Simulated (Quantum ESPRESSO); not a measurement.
**σxx against uniaxial strain in fluorite-structure HfO2 (space group 225): C11 (Quantum ESPRESSO, PBE)**

```
HfO2
1.0
    0.00000     2.54227     2.54227
    2.50413     0.00000     2.54227
    2.50413     2.54227     0.00000
Hf O
1 2
Cartesian
  0.00000   0.00000   0.00000
  1.25207   1.27113   1.27113
  3.75620   3.81340   3.81340
```

Method of the run: PBE, GBRV 1.5 ultrasoft (PBE) pseudopotentials (plane waves; Quantum ESPRESSO). Settings: ecutwfc = 52 Ry; ecutrho = 416 Ry; occupations = smearing; smearing = fd; degauss = 0.000734986 Ry; potentials = {Hf: hf_pbe_v1.uspp.F.UPF, O: o_pbe_v1.2.uspp.F.UPF}; K_POINTS = automatic 12 12 12 0 0 0; conv_thr = 1e-10 Ry; mixing_beta = 0.5. The cell above is the first row's. The rows stretch one cube axis (x) by the strain ε and hold the other two. Stress is positive in tension. In all rows fractional positions and the k mesh are held.

| ε (%) | σxx (GPa) |
|---|---|
| -1.5 | -8.31 |
| -1.0 | -5.36 |
| -0.5 | -2.48 |
| 0.0 | 0.33 |
| 0.5 | 3.09 |
| 1.0 | 5.79 |
| 1.5 | 8.44 |
| 2.0 | ? |

Using a parabola, estimate the missing σxx at ε = 2.0 from the other rows, showing the fit.

Least squares gives σxx = 0.333 + 5.5800·ε - 0.1190·ε². Residuals (row less fit): -0.005, 0.006, 0.007, -0.003, -0.003, -0.004, 0.005; standard error 0.006 (degrees of freedom: 4). The slope at ε = 0, 5.5800 GPa per cent, gives C11 ≈ 100 × 5.5800 = 558 GPa, for the static lattice. At the withheld row, σxx = 0.333 + 5.5800 × 2.0 - 0.1190 × 2.0² = 11.017 GPa. The calculation gives 11.03 GPa, 0.013 GPa above the prediction (0.1 % of the range of σxx in the table). The row lies outside the fitted rows, so this is an extrapolation. From the scatter of the fitted rows alone, a prediction at this place has a standard error of 0.012 GPa, so the miss is 1.1 times that.

Carrying the step between the two nearest rows on in a straight line would have given 11.09, off by 0.06; series whose last step already gives the withheld value aren't shown. The reference cell has the volume at which an earlier scan in this program and functional put its minimum by a fit. This is a high-temperature phase, held here by symmetry. The runs keep the symmetry of the cell, so they don't test it for distortions. The unstrained cell stands at a pressure of -0.33 GPa, and the constants belong to that pressure. By symmetry this strain leaves no force on the atoms; the largest in the rows is 0.000 eV/Å. Spin-orbit coupling is off. Cutoffs and mesh are single choices, not tested for convergence of this quantity. Series with a scatter that would blur these digits, or in which a gap closes, are not shown. Strain series were run only where this level's volume lies within 10 % of a first guess from the measured size.
